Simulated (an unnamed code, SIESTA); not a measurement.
A SIESTA input for a self-consistent single point of Ta3Ru (Fm-3m, 4 atoms in the cell) (DFT, GGA PBEsol, numerical atomic orbitals DZP, PseudoDojo PBEsol standard norm-conserving potentials (rewritten from UPF to PSML)):

```
# files in the folder: Ta.psml Ru.psml (PseudoDojo PBEsol standard)
SystemName  Ta3Ru
SystemLabel siesta

NumberOfAtoms                4
NumberOfSpecies              2
%block ChemicalSpeciesLabel
  1 73 Ta
  2 44 Ru
%endblock ChemicalSpeciesLabel
LatticeConstant              1.0 Ang
%block LatticeVectors
     0.000000000    3.248215000    3.248215000
     3.248215000    0.000000000    3.248215000
     3.248215000    3.248215000    0.000000000
%endblock LatticeVectors
AtomicCoordinatesFormat      Fractional
%block AtomicCoordinatesAndAtomicSpecies
     0.250000000    0.250000000    0.250000000  1
     0.750000000    0.750000000    0.750000000  1
     0.500000000    0.500000000    0.500000000  1
     0.000000000    0.000000000    0.000000000  2
%endblock AtomicCoordinatesAndAtomicSpecies

XC.functional                GGA
XC.authors                   PBEsol
PAO.BasisSize                DZP
PAO.EnergyShift              0.005 Ry
MeshCutoff                   300 Ry
%block kgrid.MonkhorstPack
    9   0   0  0.0
    0   9   0  0.0
    0   0   9  0.0
%endblock kgrid.MonkhorstPack
OccupationFunction           FD
ElectronicTemperature        0.05 eV

MaxSCFIterations             150
SCF.Mixer.Method             Pulay
SCF.Mixer.Weight             0.1
SCF.Mixer.History            6
SCF.DM.Tolerance             1.0E-04
Diag.ParallelOverK           true
WriteForces                  true
```

Task: Give the unnamed-code input for the same structure, mesh, smearing and functional.

Result: One input that does it (others would too):

Unnamed-code input:
```yaml
crystal:
  lattice:
    - [0.000000, 3.248215, 3.248215]
    - [3.248215, 0.000000, 3.248215]
    - [3.248215, 3.248215, 0.000000]
  atoms:
    - { symbol: Ta, position_ang: [1.624108, 1.624108, 1.624108] }
    - { symbol: Ta, position_ang: [4.872323, 4.872323, 4.872323] }
    - { symbol: Ta, position_ang: [3.248215, 3.248215, 3.248215] }
    - { symbol: Ru, position_ang: [0.000000, 0.000000, 0.000000] }
basis:
  ecutwfc: 420.0
kpoints:
  mp_grid: { grid: [9, 9, 9] }
hamiltonian:
  xc: pbesol
  pseudopotentials: { paw: { folder: ./paw }, kind: paw }
scf:
  occupations: { method: fermi_dirac, width: 0.05 }
output:
  forces: true
  eigenvalues: true
  stress: true
```

Basis settings and potentials, where a program has them, do not carry over. This input uses DFT, PBEsol, plane waves, PAW files made with PBE. Both were run: pressure -11.69 GPa in SIESTA and -10.59 in the unnamed code. The unnamed code's pressure is the one without its finite-basis correction.

On SIESTA: the starting cell comes from a database of computed structures (which also holds hypothetical and non-ambient phases and stackings), without a prior relaxation at this level. Its lattice was rescaled by a random factor within 2.5 % of one. Spin polarisation is off. Values carry the incompleteness of an atom-centred basis. With a pressure of about -12 GPa the cell is away from its equilibrium volume at this level.

On the unnamed code: the starting cell comes from a database of computed structures (which also holds hypothetical and non-ambient phases and stackings), without a prior relaxation at this level. Its lattice was rescaled by a random factor within 2.5 % of one. Spin polarisation is off. With a pressure of about -11 GPa the cell is away from its equilibrium volume at this level.
